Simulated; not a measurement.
Cost and result by functional for the adsorption energy of H on the unreconstructed (001) (indexed on the two-atom tetragonal cell) surface of TiAl (top plane Ti), one in a 2x2 cell, held by symmetry on top of a Ti atom (not shown to be the most stable site), in the program (plane waves, PAW). Single points on the PBE structure, on one kind of machine; costs are rough ratios of the slab run's core time (references not counted) to the cheapest single point. r2SCAN's cost holds its higher cutoff (500 against 420 eV). The yardstick is r2SCAN, the highest level run here, not a measurement. Adsorption energies are per H atom against half an H2 molecule, negative when bound. No spin polarisation.

| functional | relative cost | adsorption energy (eV) | less r2SCAN (eV) |
|---|---|---|---|
| RPBE | 1 | -0.02 | 0.12 |
| r2SCAN | 3 | -0.14 | 0.00 |
| PBE (the relaxed run's value) | – | -0.09 | 0.05 |

PBE's value lies closer to r2SCAN's (0.05 eV) than RPBE's does (0.12 eV); both bind H more weakly than r2SCAN. Closeness to the yardstick is no proof of accuracy.

The program is a code for electronic structure.
